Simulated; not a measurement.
BeS, response to strain

Base system: BeS in the zinc blende structure (space group F-43m, No. 216; a = 4.876 Å). Axes: x, y, z lie along the cube axes.

Strains are applied to the cell and any free atomic positions relax; under biaxial strain the out-of-plane vector relaxes too.

The values are results of PBE (PAW; 420 eV plane waves; spin-orbit coupling left out), not measurements.

Candidates:
(a) biaxial strain +2.50 %, plane normal [111], relaxed out of plane
(b) biaxial strain +1.25 %, plane normal [111], relaxed out of plane
(c) biaxial strain +2.08 %, plane normal [111], relaxed out of plane

Notes on the quantities. energy relative to the base: free energy F.

### Question
Order them by energy relative to the base, highest first.

### Answer
(a) biaxial strain +2.50 %, plane normal [111], relaxed out of plane (+12 meV/atom), (c) biaxial strain +2.08 %, plane normal [111], relaxed out of plane (+8.5 meV/atom), (b) biaxial strain +1.25 %, plane normal [111], relaxed out of plane (+3.1 meV/atom)

Whether these cells are dynamically stable was not tested.
